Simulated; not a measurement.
## Pressure series in GaCuSe2

Consider GaCuSe$_{2}$ in the chalcopyrite structure (space group I-42d, No. 122; a = 5.6718 Å, c = 11.2626 Å).

Cell and atoms are relaxed at each pressure.

Calculations: PBE/PAW, no SOC.

Notes on the quantities. enthalpy: H = E + PV relative to the base's energy.

| case | band gap | volume per atom | enthalpy |
|---|---|---|---|
| base | zero | 22.64 Å³ | – |
| pressure 2.1 GPa | 0.12 eV | 21.92 Å³ | +0.29 eV/atom |
| pressure 4.5 GPa | 0.25 eV | 21.24 Å³ | +0.62 eV/atom |
| pressure 9 GPa | ? | ? | +1.20 eV/atom |
| pressure 15 GPa | 0.73 eV | 19.17 Å³ | +1.93 eV/atom |
| pressure 22.5 GPa | 1.01 eV | 18.18 Å³ | +2.81 eV/atom |

Problem. Fill in the withheld entries from the trend.

Solution. 
- pressure 9 GPa, band gap: 0.48 eV
- pressure 9 GPa, volume per atom: 20.21 Å³

Load acts through the strain it causes; cell and atoms are relaxed under it. No phonon test of stability was made. Competing high-pressure phases were not computed. The final runs are not spin-polarised. A zero or small gap of GaCuSe2 can be the functional's error rather than a property of the material.
